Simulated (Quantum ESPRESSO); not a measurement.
# Quick settings and what they miss: BiTeBr (P3m1, 3 atoms in the cell)

Self-consistent single point.

```
CELL_PARAMETERS angstrom
      4.26955     0.00000     0.00000
     -2.13477     3.69754     0.00000
      0.00000     0.00000     6.74446
ATOMIC_POSITIONS crystal
  Bi 0.00000 0.00000 0.00615
  Te 0.33333 0.66667 0.26093
  Br 0.66667 0.33333 0.73292
```

Method of the run: PBEsol, PseudoDojo standard norm-conserving (PBESOL) pseudopotentials (plane waves; Quantum ESPRESSO).

Base settings: ecutwfc = 85 Ry; occupations = fixed; potentials = {Bi: Bi.upf, Te: Te.upf, Br: Br.upf}; K_POINTS = automatic 5 5 3 0 0 0; nbnd = 25; conv_thr = 1e-11 Ry.

Tight run (finer mesh or higher cutoff; not a proven limit): ecutwfc: 85 Ry → 119 Ry; conv_thr: 1e-11 Ry → 7.3e-11 Ry; K_POINTS: automatic 5 5 3 0 0 0 → automatic 7 7 5 0 0 0. It gave top of the valence band (on the code's own zero) 5.92 eV; gap on the k-point mesh 1.32 eV; pressure 0.02 GPa; largest force (vector length) 0.162 eV/Å.

Quick runs, as changes from the base:
- A: the base itself
- B: ecutwfc: 85 Ry → 42 Ry; K_POINTS: automatic 5 5 3 0 0 0 → automatic 4 4 4 1 1 1
- C: ecutwfc: 85 Ry → 51 Ry; K_POINTS: automatic 5 5 3 0 0 0 → automatic 6 6 6 0 0 0
- D: ecutwfc: 85 Ry → 51 Ry; occupations: fixed → smearing; nbnd: 25 → default; K_POINTS: automatic 5 5 3 0 0 0 → automatic 3 3 3 0 0 0; smearing: default → methfessel-paxton; degauss: default → 0.019992 Ry
- E: ecutwfc: 85 Ry → 59 Ry; occupations: fixed → smearing; nbnd: 25 → default; conv_thr: 1e-11 Ry → 7.3e-06 Ry; K_POINTS: automatic 5 5 3 0 0 0 → automatic 4 4 4 0 0 0; smearing: default → methfessel-paxton; degauss: default → 0.019992 Ry

Dashes: time of D, E, under 30 s.

Gaps are read on each run's own mesh, which may miss the band edges.

The count of work is k-points × plane waves × bands × iterations; it is no time. Core times come from one kind of shared machine and are given to one figure; runs under 30 s give none.

The starting cell comes from a database of computed structures (which also holds hypothetical and non-ambient phases and stackings), without a prior relaxation at this level. Its lattice was rescaled by a random factor within 2.5 % of one. Spin-orbit coupling is off.

```csv
run,energy less tight (meV/atom),pressure less tight (GPa),largest miss in a force vector (eV/Å),gap on the mesh less tight (eV),count of work / tight,core time / tight (rough)
A,3.0,0.02,0.040,0.185,0.23,0.2
B,4537.5,-109.54,0.046,0.458,0.13,0.1
C,651.5,-24.47,0.012,-0.104,0.30,0.2
D,662.0,-24.25,0.193,0.185,0.062,–
E,75.7,-3.87,0.040,-0.108,0.071,–
```

Among the runs at the tight run's level, the energy misses run from 3.0 to 4537.5 meV/atom.

Left out of this page: 1 run of the series outside the window shown, repeating another row's setting, or not comparable.
